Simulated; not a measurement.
The reference is MgAl2S4 (space group R-3m, No. 166; a = 3.6714 Å, c = 36.3877 Å (hexagonal axes); a cell from a computed database, its experimental status unchecked; layered, stacked along the Cartesian z axis).

(Cell as relaxed with PBE-D3(BJ).)

Levels (PAW): PBE-D3(BJ) (420 eV, no spin-orbit coupling); r2SCAN+rVV10 (500 eV, no spin-orbit coupling).

Each level relaxes its own structure.

| base | PBE-D3(BJ) | r2SCAN+rVV10 |
|---|---|---|
| volume per atom | 20.23 Å³ | 20.52 Å³ |
| lattice parameter a | 3.671 Å | 3.685 Å |
| band gap | 2.05 eV | 2.45 eV |

One thing is altered: a free-standing slab of 2 layers (14 atoms, 7 a layer) is cut normal to the stacking axis, with 15 Å of vacuum and the in-plane cell relaxed.

| quantity | PBE-D3(BJ) | r2SCAN+rVV10 |
|---|---|---|
| smallest direct gap | 2.23 eV | (withheld) |
| shortest interatomic distance | 2.158 Å | (withheld) |
| valence-band top at Γ (three highest levels, from the VBM) | 0.00, 0.00, 0.00 eV | (withheld) |
| band gap | 2.08 eV | (withheld) |

Problem. Predict the r2SCAN+rVV10 column.

Solution. 
- smallest direct gap, r2SCAN+rVV10: 2.79 eV
- shortest interatomic distance, r2SCAN+rVV10: 2.156 Å
- valence-band top at Γ (three highest levels, from the VBM), r2SCAN+rVV10: 0.00, 0.00, 0.00 eV
- band gap, r2SCAN+rVV10: 2.48 eV

PBE-D3(BJ)'s smallest direct gap lies 0.565 eV below r2SCAN+rVV10's; PBE-D3(BJ)'s shortest interatomic distance lies 0.002 Å above r2SCAN+rVV10's (0.1 %); PBE-D3(BJ)'s band gap lies 0.40 eV below r2SCAN+rVV10's; the two agree on the valence-band top at Γ. Neither level is exact; r2SCAN+rVV10 is the comparison here, not a measurement.

No phonon test of stability was made.
